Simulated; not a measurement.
Structure of amorphous Sn54Se108 (periodic cell):

```yaml
crystal:
  lattice:
    - [16.62277, -0.23928, -0.38856]
    - [-0.23928, 16.23766, 0.03845]
    - [-0.38856, 0.03845, 16.76349]
  atoms:
    - { symbol: Sn, position: [0.13767, 0.13192, 0.28320] }
    - { symbol: Sn, position: [0.81679, 0.37358, 0.70415] }
    - { symbol: Sn, position: [0.22642, 0.00392, 0.99387] }
    - { symbol: Sn, position: [0.54679, 0.56174, 0.22231] }
    - { symbol: Sn, position: [0.95781, 0.85866, 0.66450] }
    - { symbol: Sn, position: [0.64265, 0.74090, 0.52348] }
    - { symbol: Sn, position: [0.17074, 0.38167, 0.15185] }
    - { symbol: Sn, position: [0.16989, 0.79410, 0.31510] }
    - { symbol: Sn, position: [0.21567, 0.39921, 0.68644] }
    - { symbol: Sn, position: [0.76185, 0.28060, 0.37213] }
    - { symbol: Sn, position: [0.04348, 0.70807, 0.13435] }
    - { symbol: Sn, position: [0.95443, 0.17000, 0.61412] }
    - { symbol: Sn, position: [0.09331, 0.78691, 0.86575] }
    - { symbol: Sn, position: [0.58190, 0.05899, 0.98843] }
    - { symbol: Sn, position: [0.94346, 0.05831, 0.35764] }
    - { symbol: Sn, position: [0.83443, 0.79486, 0.21766] }
    - { symbol: Sn, position: [0.06784, 0.37444, 0.49300] }
    - { symbol: Sn, position: [0.07164, 0.02507, 0.80266] }
    - { symbol: Sn, position: [0.32261, 0.20516, 0.80490] }
    - { symbol: Sn, position: [0.98738, 0.30845, 0.27389] }
    - { symbol: Sn, position: [0.44279, 0.88162, 0.98315] }
    - { symbol: Sn, position: [0.60687, 0.46705, 0.61867] }
    - { symbol: Sn, position: [0.27045, 0.69431, 0.75278] }
    - { symbol: Sn, position: [0.74472, 0.97884, 0.40570] }
    - { symbol: Sn, position: [0.09739, 0.54629, 0.86532] }
    - { symbol: Sn, position: [0.55472, 0.93427, 0.57725] }
    - { symbol: Sn, position: [0.43696, 0.13209, 0.61261] }
    - { symbol: Sn, position: [0.38138, 0.99527, 0.21532] }
    - { symbol: Sn, position: [0.40482, 0.57710, 0.48554] }
    - { symbol: Sn, position: [0.58467, 0.06987, 0.25891] }
    - { symbol: Sn, position: [0.59334, 0.81564, 0.26174] }
    - { symbol: Sn, position: [0.87682, 0.77163, 0.92713] }
    - { symbol: Sn, position: [0.71042, 0.28040, 0.97631] }
    - { symbol: Sn, position: [0.37939, 0.56649, 0.04052] }
    - { symbol: Sn, position: [0.74792, 0.65252, 0.71436] }
    - { symbol: Sn, position: [0.45191, 0.31795, 0.46672] }
    - { symbol: Sn, position: [0.00272, 0.24244, 0.89201] }
    - { symbol: Sn, position: [0.32137, 0.00062, 0.46191] }
    - { symbol: Sn, position: [0.54096, 0.26077, 0.77270] }
    - { symbol: Sn, position: [0.80694, 0.09583, 0.94213] }
    - { symbol: Sn, position: [0.22693, 0.99407, 0.66006] }
    - { symbol: Sn, position: [0.52777, 0.39909, 0.06515] }
    - { symbol: Sn, position: [0.32311, 0.57865, 0.27098] }
    - { symbol: Sn, position: [0.88200, 0.52069, 0.89498] }
    - { symbol: Sn, position: [0.86589, 0.51409, 0.21245] }
    - { symbol: Sn, position: [0.00484, 0.98760, 0.14929] }
    - { symbol: Sn, position: [0.52412, 0.69075, 0.84482] }
    - { symbol: Sn, position: [0.74805, 0.97510, 0.71268] }
    - { symbol: Sn, position: [0.10805, 0.63455, 0.62666] }
    - { symbol: Sn, position: [0.69023, 0.16813, 0.55500] }
    - { symbol: Sn, position: [0.74065, 0.63048, 0.35157] }
    - { symbol: Sn, position: [0.13518, 0.54986, 0.40414] }
    - { symbol: Sn, position: [0.92374, 0.75310, 0.49437] }
    - { symbol: Sn, position: [0.65800, 0.77363, 0.03653] }
    - { symbol: Se, position: [0.67025, 0.59809, 0.85274] }
    - { symbol: Se, position: [0.57115, 0.90513, 0.07886] }
    - { symbol: Se, position: [0.18382, 0.14056, 0.75289] }
    - { symbol: Se, position: [0.22062, 0.84617, 0.06741] }
    - { symbol: Se, position: [0.89882, 0.67229, 0.34140] }
    - { symbol: Se, position: [0.98354, 0.66416, 0.83320] }
    - { symbol: Se, position: [0.38883, 0.32313, 0.72277] }
    - { symbol: Se, position: [0.15715, 0.02477, 0.16379] }
    - { symbol: Se, position: [0.84183, 0.27093, 0.23138] }
    - { symbol: Se, position: [0.12689, 0.77426, 0.70095] }
    - { symbol: Se, position: [0.05895, 0.37230, 0.01849] }
    - { symbol: Se, position: [0.78745, 0.67149, 0.55429] }
    - { symbol: Se, position: [0.65484, 0.84881, 0.66547] }
    - { symbol: Se, position: [0.94873, 0.12638, 0.77853] }
    - { symbol: Se, position: [0.42176, 0.48451, 0.35113] }
    - { symbol: Se, position: [0.66723, 0.40403, 0.75064] }
    - { symbol: Se, position: [0.86587, 0.44192, 0.57239] }
    - { symbol: Se, position: [0.83117, 0.39638, 0.09907] }
    - { symbol: Se, position: [0.37992, 0.40710, 0.92267] }
    - { symbol: Se, position: [0.36089, 0.82635, 0.75433] }
    - { symbol: Se, position: [0.63037, 0.81769, 0.87106] }
    - { symbol: Se, position: [0.98142, 0.48660, 0.04975] }
    - { symbol: Se, position: [0.49186, 0.95223, 0.32098] }
    - { symbol: Se, position: [0.53763, 0.92425, 0.85680] }
    - { symbol: Se, position: [0.42086, 0.66342, 0.17565] }
    - { symbol: Se, position: [0.36280, 0.85996, 0.12668] }
    - { symbol: Se, position: [0.88020, 0.65187, 0.12265] }
    - { symbol: Se, position: [0.76400, 0.63913, 0.95790] }
    - { symbol: Se, position: [0.94525, 0.99303, 0.99819] }
    - { symbol: Se, position: [0.25874, 0.64575, 0.59420] }
    - { symbol: Se, position: [0.54472, 0.55358, 0.03379] }
    - { symbol: Se, position: [0.35462, 0.15491, 0.22165] }
    - { symbol: Se, position: [0.63464, 0.35991, 0.17241] }
    - { symbol: Se, position: [0.06497, 0.99216, 0.63974] }
    - { symbol: Se, position: [0.39760, 0.42281, 0.15310] }
    - { symbol: Se, position: [0.58486, 0.39276, 0.40096] }
    - { symbol: Se, position: [0.06185, 0.07581, 0.96304] }
    - { symbol: Se, position: [0.08368, 0.50101, 0.70533] }
    - { symbol: Se, position: [0.07990, 0.23713, 0.17051] }
    - { symbol: Se, position: [0.24044, 0.43159, 0.92037] }
    - { symbol: Se, position: [0.97062, 0.89575, 0.82324] }
    - { symbol: Se, position: [0.45464, 0.44263, 0.58546] }
    - { symbol: Se, position: [0.77491, 0.95591, 0.86543] }
    - { symbol: Se, position: [0.00015, 0.84587, 0.22285] }
    - { symbol: Se, position: [0.54207, 0.30000, 0.94688] }
    - { symbol: Se, position: [0.21945, 0.10692, 0.52709] }
    - { symbol: Se, position: [0.81085, 0.78656, 0.76865] }
    - { symbol: Se, position: [0.51302, 0.67952, 0.34134] }
    - { symbol: Se, position: [0.46472, 0.74864, 0.70399] }
    - { symbol: Se, position: [0.60565, 0.03469, 0.46324] }
    - { symbol: Se, position: [0.88067, 0.22826, 0.99823] }
    - { symbol: Se, position: [0.85558, 0.54483, 0.72995] }
    - { symbol: Se, position: [0.75990, 0.47172, 0.31421] }
    - { symbol: Se, position: [0.44537, 0.52095, 0.83739] }
    - { symbol: Se, position: [0.26852, 0.94367, 0.32100] }
    - { symbol: Se, position: [0.04797, 0.23288, 0.39632] }
    - { symbol: Se, position: [0.74829, 0.44102, 0.98213] }
    - { symbol: Se, position: [0.25198, 0.86521, 0.53520] }
    - { symbol: Se, position: [0.05206, 0.66433, 0.29955] }
    - { symbol: Se, position: [0.10190, 0.28479, 0.62061] }
    - { symbol: Se, position: [0.72935, 0.06645, 0.06924] }
    - { symbol: Se, position: [0.71675, 0.99128, 0.24903] }
    - { symbol: Se, position: [0.20709, 0.41789, 0.31692] }
    - { symbol: Se, position: [0.19796, 0.92060, 0.84292] }
    - { symbol: Se, position: [0.68125, 0.66910, 0.20405] }
    - { symbol: Se, position: [0.38172, 0.02383, 0.94955] }
    - { symbol: Se, position: [0.83278, 0.13028, 0.43575] }
    - { symbol: Se, position: [0.18449, 0.32635, 0.83314] }
    - { symbol: Se, position: [0.60564, 0.19955, 0.34426] }
    - { symbol: Se, position: [0.44815, 0.10700, 0.45356] }
    - { symbol: Se, position: [0.30342, 0.21416, 0.59839] }
    - { symbol: Se, position: [0.08579, 0.59190, 0.02920] }
    - { symbol: Se, position: [0.69434, 0.18086, 0.85677] }
    - { symbol: Se, position: [0.21156, 0.67274, 0.89631] }
    - { symbol: Se, position: [0.63335, 0.07632, 0.68250] }
    - { symbol: Se, position: [0.59947, 0.60705, 0.43327] }
    - { symbol: Se, position: [0.21100, 0.71928, 0.15905] }
    - { symbol: Se, position: [0.69998, 0.81247, 0.39307] }
    - { symbol: Se, position: [0.24720, 0.35249, 0.44290] }
    - { symbol: Se, position: [0.00291, 0.60802, 0.51542] }
    - { symbol: Se, position: [0.06171, 0.82536, 0.01680] }
    - { symbol: Se, position: [0.55430, 0.24957, 0.59778] }
    - { symbol: Se, position: [0.01268, 0.46631, 0.26393] }
    - { symbol: Se, position: [0.26934, 0.67177, 0.38367] }
    - { symbol: Se, position: [0.21689, 0.17496, 0.99630] }
    - { symbol: Se, position: [0.91684, 0.09786, 0.20869] }
    - { symbol: Se, position: [0.30824, 0.31028, 0.11725] }
    - { symbol: Se, position: [0.08949, 0.01401, 0.38164] }
    - { symbol: Se, position: [0.12774, 0.82845, 0.47076] }
    - { symbol: Se, position: [0.41036, 0.96802, 0.62295] }
    - { symbol: Se, position: [0.41382, 0.72597, 0.94947] }
    - { symbol: Se, position: [0.90228, 0.33130, 0.49096] }
    - { symbol: Se, position: [0.88378, 0.91091, 0.38129] }
    - { symbol: Se, position: [0.20750, 0.55666, 0.16073] }
    - { symbol: Se, position: [0.34843, 0.55186, 0.73650] }
    - { symbol: Se, position: [0.49479, 0.79819, 0.51083] }
    - { symbol: Se, position: [0.28024, 0.17759, 0.33621] }
    - { symbol: Se, position: [0.67564, 0.22750, 0.11927] }
    - { symbol: Se, position: [0.85452, 0.98354, 0.60935] }
    - { symbol: Se, position: [0.44734, 0.10993, 0.77517] }
    - { symbol: Se, position: [0.26108, 0.48016, 0.52082] }
    - { symbol: Se, position: [0.34844, 0.21134, 0.96028] }
    - { symbol: Se, position: [0.80816, 0.21664, 0.67667] }
    - { symbol: Se, position: [0.80488, 0.85436, 0.05469] }
    - { symbol: Se, position: [0.49698, 0.09673, 0.12961] }
    - { symbol: Se, position: [0.69120, 0.42391, 0.49911] }
    - { symbol: Se, position: [0.93144, 0.37730, 0.81787] }
    - { symbol: Se, position: [0.59816, 0.62693, 0.65382] }
```

The numbers are results of PBE-D3(BJ), scalar-relativistic without spin-orbit coupling, PAW (unnamed code default set, large-core Se) (plane waves to 420 eV), not measurements. Neutral PBE cell, which sets geometry, pressure and energy: sampling: a 2×2×2 Γ-centred mesh; Fermi-Dirac width 0.05 eV; no spin polarisation.

A CHGNet melt-quench gave the starting glass, which DFT then relaxed. The hot cell started wider than the set density and was brought back towards it in steps. It is the lowest in DFT energy of 8 quenches. It is a model cell: composition and starting density were chosen by hand, and all elements were melted together. The geometry includes D3(BJ) dispersion. Its density started from a set value of 5.33 and ended at 5.49 g/cm³. The quench (nominally 40 K/ps over its main leg) was far faster than any real one, so the model tends to hold more defects than a real film. Values belong to this one cell and scatter from quench to quench. Volume and shape were free in the relaxation.

Question: Give the pressure, the energy against reference phases and the spacing of the highest filled and lowest empty levels.

Answer: 
* **Pressure on a 2×2×2 Γ-centred mesh**: 0.5 kbar
* **Largest force and stress component on that mesh (the relaxation ran on the zone centre alone)**: 0.11 eV/Å and 0.0 GPa
* **Energy relative to SnSe2 (P-3m1) (lowest mix at this level among the phases computed, not always the ambient ones)**: 0.158 eV/atom
* **Gap on a 2×2×2 Γ-centred mesh (PBE)**: within the smearing (under twice its width)

Question: At PBE and the zone centre, how localised are the states just below and above the Fermi level (participation number: the atoms over which a state spreads)?

Answer: The highest filled state is spread over 67.3 atoms' worth, largest on Se76, with weights by element (charge in smoothed Voronoi cells) Se 0.78, Sn 0.22. The lowest empty state is spread over 64.6 atoms' worth, largest on Sn11, with weights by element (charge in smoothed Voronoi cells) Se 0.72, Sn 0.28.

The smearing partly fills the levels next to the Fermi energy, but a small spacing stays open: 0.09 eV on the 2×2×2 mesh and 0.19 eV at the zone centre. So small a spacing in one fast-quenched cell at PBE doesn't show the material to be a metal.

Neighbours within Sn-Sn 3.34 Å, Sn-Se 3.20 Å, Se-Se 2.76 Å count as bonded.
